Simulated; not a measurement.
Start of a relaxation of SnS2 on ZrSe2 (ZrSe2 octahedral (1T); SnS2 octahedral (1T); layers strained to one cell):

```yaml
crystal:
  lattice:
    - [3.75505, 0.00000, 0.00000]
    - [-1.87752, 3.25197, 0.00000]
    - [0.00000, 0.00000, 27.22000]
  atoms:
    - { symbol: Se, position: [0.66667, 0.33333, 0.33064] }
    - { symbol: Zr, position: [0.00000, 0.00000, 0.38868] }
    - { symbol: Se, position: [0.33333, 0.66667, 0.44673] }
    - { symbol: S, position: [0.66667, 0.33333, 0.56062] }
    - { symbol: Sn, position: [0.33333, 0.66667, 0.61499] }
    - { symbol: S, position: [0.00000, 0.00000, 0.66936] }
```

Calculation: PBE+D3(BJ) (plane waves to 420 eV, PAW). Scalar-relativistic, without spin–orbit coupling. Its k-point mesh 9×9×1, Fermi–Dirac width 0.01 eV. A dipole correction is on.

Held fixed: the whole cell; free forces relaxed under 0.012 eV/Å.

Task: What does it relax into, and how much energy is released?

Result: The energy falls by 0.021 eV, and the end has space group P3m1, which the start had and the run cannot lower; the largest move of an atom within the cell is 0.148 Å (S6).

```yaml
crystal:
  lattice:
    - [3.75505, 0.00000, 0.00000]
    - [-1.87752, 3.25197, 0.00000]
    - [0.00000, 0.00000, 27.22000]
  atoms:
    - { symbol: Se, position: [0.66667, 0.33333, 0.33454] }
    - { symbol: Zr, position: [0.00000, 0.00000, 0.39310] }
    - { symbol: Se, position: [0.33333, 0.66667, 0.45148] }
    - { symbol: S, position: [0.66667, 0.33333, 0.55734] }
    - { symbol: Sn, position: [0.33333, 0.66667, 0.61065] }
    - { symbol: S, position: [0.00000, 0.00000, 0.66391] }
```
